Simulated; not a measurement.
**Point defect V_W+Mg_W in bcc W**

All values below come from PBE, PAW (plane waves to 420 eV). Set-up: 54-site cell; 4×4×4 shifted k-points; start: the W site; W 2.76 Å away; no spin–orbit coupling; finite-size errors of tenths of an eV; the relaxation kept the symmetry of the starting site; relaxed from one start, so a lower configuration may exist.

Neighbours after relaxation, in Å: of the emptied site: Mg 2.54; of the Mg atom: W 2.76, W 2.76, W 2.76, W 2.84, W 2.84, W 2.84.

Formation energies E_f are those of the neutral cell. Chemical conditions: host crystal and elements as references (Δμ(W) = 0.00 eV, Δμ(Mg) = 0.00 eV; Mg taken from its element, since no compound that bounds it was computed at this level; only phases computed here count, gases as isolated molecules at 0 K). Reference phases: Mg: hcp Mg, W: bcc W.

The name describes the start; the neighbours show where the atoms ended.

| charge | moment (μB) | point group | largest move off a lattice site (Å) | E_f, host crystal and elements as references (eV) |
|---|---|---|---|---|
| 0 | not spin-polarised | C3v | 0.22 | 4.09 |

Point groups are those of the whole cell at tolerances of 0.03 and 0.1 Å ("near" where only the looser one holds); none is given for unsettled states.

All states together cost very roughly 50 core-minutes.
